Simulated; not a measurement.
## Hypothetical P4_2/mnm GaN, carrier doping

Take GaN (space group P4_2/mnm, No. 136; a = 5.470 Å, c = 3.183 Å; a hypothetical phase, not in the database extracts checked) as the base.

Carriers are added at fixed cell with a uniform background; the Fermi–Dirac width is that of 300 K.

Method: plane-wave PAW DFT at the PBEsol level (unnamed code 420 eV), no SOC.

Notes on the quantities. Fermi level from band edge: Fermi level relative to the doped band's edge (positive inside the band; to 0.05 eV).

| hole density (10^21 cm⁻³) | Fermi level from band edge (eV) |
|---|---|
| 5 | 0.35 |
| 7 | 0.40 |
| 10 | ? |
| 20 | 0.75 |

**Question.** Fit E_F = C n^s, fitted as a line in log–log form (a parabolic band gives s = 2/3) to the rows shown and predict the withheld row.

**Answer.** Least squares on the printed values gives C = 0.14 eV, s = 0.56 (largest residual 0.01 eV); this predicts 0.50 eV, and the run gives 0.55 eV, in agreement.

Charged cell with a jellium background: band edges are those of the host's band count, energies are not comparable with the neutral cell, and many-body gap narrowing is missing. Stability against distortions was not tested.
